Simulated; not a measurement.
Take MgS in the rock salt structure (space group Fm-3m, No. 225) as the base.

```xyz
2
Lattice="0.0000 2.5646 2.5646 2.5646 0.0000 2.5646 2.5646 2.5646 0.0000" Properties=species:S:1:pos:R:3 pbc="T T T"
Mg     0.0000     0.0000     0.0000
S      2.5646     2.5646     2.5646
```

Cartesian axes are those of the cell as printed.

Level of theory: LDA (PAW, no spin-orbit coupling).

For the base:

The valley order is X along ⟨100⟩ 2.65 eV; Γ 3.83 eV.

It is then changed as follows: biaxial strain −1.67 %, plane normal [111], relaxed out of plane (Cartesian); in-plane vectors clamped, the third vector and the atoms free.

Problem. What happens to the ratio −ε⊥/ε∥?

Solution. The ratio −ε⊥/ε∥ is 0.57.

Problem. Estimate the effect on the valley order.

Solution. The valley order (the lowest conduction-band minima on the path, energy above the VBM, named in the base's zone) changes from X along ⟨100⟩ 2.65 eV; Γ 3.83 eV to X along ⟨100⟩ 2.59 eV; Γ 3.92 eV. The three X valleys stay equivalent, since the strain keeps the threefold axis along [111].

The levels and masses belong to the bands next to the band gap. No phonon test of stability was made.
